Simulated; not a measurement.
We consider antifluorite K₂O, described by HSE06-D3(BJ) (plane waves, PAW).

Numerical settings: plane-wave cutoff 460 eV, 8×8×8 k mesh, Fermi–Dirac smearing 0.01 eV, scalar-relativistic PAW data made under PBE.

A third-order Birch–Murnaghan fit to the energies gives V0 = 20.230 Å³/atom, B0 = 36.9 GPa, B′ = 4.4.

| V (Å³/atom) | P (GPa) |
|---|---|
| 19.218 | (withheld) |
| 19.724 | (withheld) |
| 19.992 | (withheld) |
| 20.230 | 0.000 |
| 20.736 | -0.863 |
| 21.294 | -1.691 |

Estimate the withheld pressures from this fit; the answers are the runs' own values.


- 19.218, P (GPa): 2.123
- 19.724, P (GPa): 0.989
- 19.992, P (GPa): 0.448

The formula P = (3/2) B0 (x^(7/3) − x^(5/3)) [1 + (3/4)(B′ − 4)(x^(2/3) − 1)] with x = V0/V meets the computed pressures within 0.01 GPa when these rounded values are put in.

Measured, for comparison: equilibrium volume per atom 22.26 Å³/atom (temperature not stated, no zero-point or thermal correction; as tabulated in Syrotyuk et al. (2015), arXiv:1510.06546). Computed (rounded) less measured: equilibrium volume per atom -9.1 %.

Static lattice: no zero-point or thermal effects.

The result took about 9 core-minutes (a rough figure).
